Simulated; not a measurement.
Take SnSe$_{2}$ in the CdI2 type structure (space group P-3m1, No. 164; a = 3.840 Å, c = 6.006 Å; layered, stacked along the Cartesian z axis) as the base.

Computed with PBE-D3(BJ) (PAW; 420 eV plane waves; scalar-relativistic without spin-orbit coupling).

Base values:

| Item | Value |
|---|---|
| Volume per atom | 25.57 Å³ |

It is then changed as follows: the layers are restacked (two layers a cell, second shifted by a/√3 one way, start P-3m1; a/√3 is a third of the long diagonal of a hexagonal layer's cell, and shifts in brackets are in units of the in-plane vectors) and relaxed.

Starting cell:

```
CELL_PARAMETERS angstrom
     -1.92014    -3.32578     0.00000
     -1.92014     3.32578     0.00000
      0.00000     0.00000   -12.01138
ATOMIC_POSITIONS crystal
  Se 0.66667 0.33333 0.00000
  Sn 0.00000 0.00000 0.86733
  Se 0.33333 0.66667 0.73467
  Se 0.00000 0.00000 0.50000
  Sn 0.33333 0.66667 0.36733
  Se 0.66667 0.33333 0.23467
```

Question: What does the calculation give for the volume per atom, gap character and energy relative to the base after the change?

Answer: The volume per atom increases by 2.00 Å³ (25.57 Å³ → 27.57 Å³); the gap character (in this cell's own zone, which can be folded) comes out as indirect, Γ–M (25 % along) → L; the energy increases by 26 meV/atom.

Stability against distortions was not tested.
